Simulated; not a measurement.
## Step by step: formation energy of C_i in Pd (fcc, Fm-3m)

Consider the formation energy of C_i in Pd (fcc, Fm-3m). Reaction: C (graphite) + 8 Pd (fcc) → cell A.

A: a supercell of 8 sites of Pd (fcc, Fm-3m) with C off the lattice sites (6 Pd at 1.99 Å); spin state with PBE: run without spin.

Method: PAW, neutral cells at 0 K with nuclei at rest, on structures from PBE+D3(BJ). The program runs with its PAW set soft_1. Other levels take these structures. The lattices are those relaxed with PBE+D3(BJ), so at other levels the solids can be strained. The cell is small for its defects, so this is an ordered compound on the host's lattice rather than an isolated defect. Cell A has symmetry Fm-3m and got no random move, so less symmetric positions, which may lie lower, weren't tried. No starting moments were set, so a ferromagnetic state of Pd, which r2SCAN can favour, wasn't tried either.

Total energies of the cells in eV, at zero smearing width. They compare only within one column; the weights balance every element.

```tsv
cell	atoms	weight	r2SCAN+D4
A: Pd:C_i	9	+1	-56138.27380
C (graphite)	4	−1/4	-1006.95905
Pd (fcc)	8	−1	-55887.38785
```

r2SCAN+D4: (-56138.27380) − 1/4 × (-1006.95905) − (-55887.38785) = 0.854 eV.

What follows from the r2SCAN+D4 value: If an isolated defect cost as much as C does in this small cell of fixed lattice, which it need not, then with the reservoirs of the reaction as written, and without entropy terms or charged states, the share of sites that hold it in equilibrium would be exp(−0.85 eV/k_BT) = 5.2×10^-5 at 1000 K.
